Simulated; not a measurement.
System: BaBrF (P4/nmm, No. 129, 6 atoms in the cell; start COD 9011174). Method: dielectric-dependent PBEsol hybrid (plane waves, PAW).

Settings: plane-wave cutoff 460 eV, 6×6×4 k mesh (along the axes of the cell as run), Fermi–Dirac smearing 0.01 eV, scalar-relativistic PAW data made under PBE.

Cell (measured lattice):

BaBrF has the tetragonal space group P4/nmm, origin choice 1 (No. 129), Pearson symbol tP6. Lattice parameters: a = b = 4.508 Å, c = 7.441 Å, α = β = γ = 90.00°. Ba on 2c has 4 F at 2.665 Å and 5 Br at 3.401–3.412 Å and 1 Br at 4.029 Å. Br on 2c is coordinated by 5 Ba at 3.401–3.412 Å and 1 Ba at 4.029 Å. F on 2a is coordinated by 4 Ba at 2.665 Å (tetrahedral). (Neighbours: up to the widest gap in distance over summed covalent radii, below 1.35, at either atom; cation-cation and far metal-metal contacts left out.)

What does this level give for the band gap?


* **band gap**: 7.06 eV (on the SCF k mesh)

Note: the file's cell can be that of a phase stable at another temperature; cell and atoms aren't relaxed at this level (largest force component 0.12 eV/Å, pressure -1.4 GPa).

Spin–orbit coupling is not included.

Static lattice: no zero-point or thermal effects.
